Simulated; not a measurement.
MoPt2 (Immm, No. 71), treated with LDA (plane waves, PAW).

Numerical settings: plane-wave cutoff 520 eV, 24×24×24 k mesh, Fermi–Dirac smearing 0.05 eV, no spin polarisation, scalar-relativistic PAW data made under PBE.

The volume scan:

```
V (Å³/atom)  E − E_lowest (meV/atom)  P (GPa)
-----------  -----------------------  -------
14.029                         25.46    14.54
14.321                          6.11     6.84
14.613                          0.00     0.00
14.905                          5.65    -6.07
15.198                         21.72   -11.45
```

**Question.** Estimate the bulk modulus and its pressure derivative from these points.

**Answer.** V0 = 14.613 Å³/atom, B0 = 322 GPa, B′ = 5.0 (fit to the energies at full precision).

Shape and atoms are relaxed at each volume.

Note: the relaxation could not lower the start's symmetry, so the cell can be a saddle point above a distorted one.

Spin–orbit coupling is not included.

The computed numbers hold no vibrational or temperature effects.

The result took around 70 core-minutes (rough).
